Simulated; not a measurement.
The reference is AlCo in the CsCl type structure (space group Pm-3m, No. 221; a = 2.824 Å; weakly magnetic (sensitive to the mesh)).

The other end (x = 1) is AlSn in the CsCl type structure (space group Pm-3m, No. 221; a hypothetical phase, not in the database extracts checked): 21.96 Å³/atom, gap zero; this end may not be an ambient phase.

All numbers come from r2SCAN/PAW, no spin-orbit coupling.

Before the change:

```
Quantity                         Value
-----------------------------  -------
Shortest interatomic distance  2.446 Å
Band gap                          zero
```

Now apply this change: Sn replaces 75.0 % of the Co, ordered in a cell of 8 atoms (starting symmetry P4/mmm) and fully relaxed.

Tabulated Pauling electronegativity and covalent radius: Co 1.88, 1.26 Å; Sn 1.96, 1.39 Å.

Starting cell:

```
CELL_PARAMETERS angstrom
     -3.37858     0.00000     0.00000
      0.00000    -6.75716     0.00000
      0.00000     0.00000     6.75716
ATOMIC_POSITIONS crystal
  Al 0.00000 0.00000 0.00000
  Al 0.00000 0.00000 0.50000
  Al 0.00000 0.50000 0.00000
  Al 0.00000 0.50000 0.50000
  Sn 0.50000 0.75000 0.25000
  Co 0.50000 0.75000 0.75000
  Sn 0.50000 0.25000 0.25000
  Sn 0.50000 0.25000 0.75000
```

Q: How does this affect the deviation of the volume from the linear?

A: The deviation of the volume from the linear (Vegard-type) interpolation comes out as +2.3 %.

Q: Predict the new mixing energy.

A: The mixing energy amounts to +0.12 eV/atom (to 0.01 eV only: unlike meshes or grids) (against an end that may be hypothetical).

Q: Estimate the effect on the shortest interatomic distance.

A: The shortest interatomic distance grows by 0.046 Å (2.446 Å → 2.492 Å).

Q: How does this affect the band gap?

A: The band gap stays zero.

Other magnetic orders, which the real material may have, were not ruled out. These are small ordered cells, not random alloys; other orderings at the same x differ. No phonon test of stability was made. Seeded moments were not kept for the base. Under x(Sn) = 0.75, 8 atoms, P4/mmm the cell changed shape so far that it is another structure.
